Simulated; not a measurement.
Band offsets of LiBr less CaS at a (001) junction, both in the rock salt type on the lattice of BaO, plain interfaces, from a 6/6 superlattice relaxed at PBE. Every level ran on that geometry; hybrids on coarser meshes.

Methods: PBE (plane waves to 420 eV, PAW); HSE06 (plane waves to 420 eV, PAW). Geometries and values that name no level are of the first. No spin–orbit coupling; PBE gaps are too small against experiment. Its k-point mesh 6×6×1, Fermi–Dirac width 0.01 eV. HSE06 ran on meshes of its own (5×5×4, 4×4×1); its edges and gaps are taken over the mesh and over extra points off it, mostly where PBE has its edges.

| level | valence offset (eV) | conduction offset (eV) | alignment |
|---|---|---|---|
| PBE | -0.80 | +1.77 | type I |
| HSE06 edges, PBE line-up | (withheld) | (withheld) | (withheld) |
| HSE06 | (withheld) | (withheld) | – |

Question: Complete the blanks.

Answer: 
- HSE06 edges, PBE line-up, valence offset (eV): -1.00
- HSE06 edges, PBE line-up, conduction offset (eV): +1.73
- HSE06 edges, PBE line-up, alignment: type I
- HSE06, valence offset (eV): -0.88
- HSE06, conduction offset (eV): +1.85

Against the last row, PBE's valence offset differs by +0.08 eV and its conduction offset by -0.08 eV (PBE less that row).
